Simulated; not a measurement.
The reference is TiO$_{2}$ in the rutile structure (space group P4_2/mnm, No. 136; a = 4.5912 Å, c = 2.9391 Å).

The change: cell and atoms relaxed at a pressure of 5 GPa.

Levels (PAW): PBEsol (420 eV, no SOC); r2SCAN (500 eV, without spin-orbit coupling).

The geometry is relaxed with PBEsol.

| Item | Value |
|---|---|
| PBEsol pressure | 5.00 GPa |
| PBEsol lowest conduction level above the VBM at special points | Γ 1.88 eV; M 1.92 eV; R 1.93 eV; X 2.59 eV |
| PBEsol gap character | direct at Γ |

Q: Predict the pressure, lowest conduction level above the VBM at special points and gap character from r2SCAN.

A: The pressure goes up by 2.31 GPa, from 5.00 GPa to 7.31 GPa; the lowest conduction level above the VBM at special points goes from Γ 1.88 eV; M 1.92 eV; R 1.93 eV; X 2.59 eV to Γ 2.26 eV; M 2.30 eV; R 2.32 eV; X 2.98 eV; the gap character is still direct at Γ.

Single points use the geometry relaxed with PBEsol. Their cutoffs differ, which shifts pressures a little. Load acts through the strain it causes; cell and atoms are relaxed under it. No phonon test of stability was made. No other phases were tried under pressure. All final runs are without spin polarisation.
